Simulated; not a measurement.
Neutral vacancies and substitutions in the top plane and in the middle of a thin slab of the 1x1 (0001) surface of hcp Co, ferromagnetic, one in a 3x3 cell. Formation energies count from the elements' reference phases (gases for N, O, F, Cl, S8 for S). A negative difference means that the defect prefers the surface.

Level of theory: PBE (plane waves to 420 eV, PAW).

```csv
defect,at the surface (eV),in the middle (eV),surface − middle (eV)
Ag on Co,0.42,1.80,-1.38
Al on Co,-1.15,-0.65,-0.50
Cu on Co,0.14,0.54,-0.40
Mn on Co,0.36,0.53,-0.18
Mo on Co,…,0.69,…
Ru on Co,0.63,0.85,-0.21
Sn on Co,…,1.13,…
Ta on Co,0.03,0.06,-0.03
Ti on Co,-0.71,-0.61,-0.10
W on Co,0.89,0.63,0.26
Co vacancy,1.46,1.90,-0.44
```

Fill in the missing entries.


- Mo on Co, at the surface (eV): 0.79
- Mo on Co, surface − middle (eV): 0.10
- Sn on Co, at the surface (eV): -1.17
- Sn on Co, surface − middle (eV): -2.30
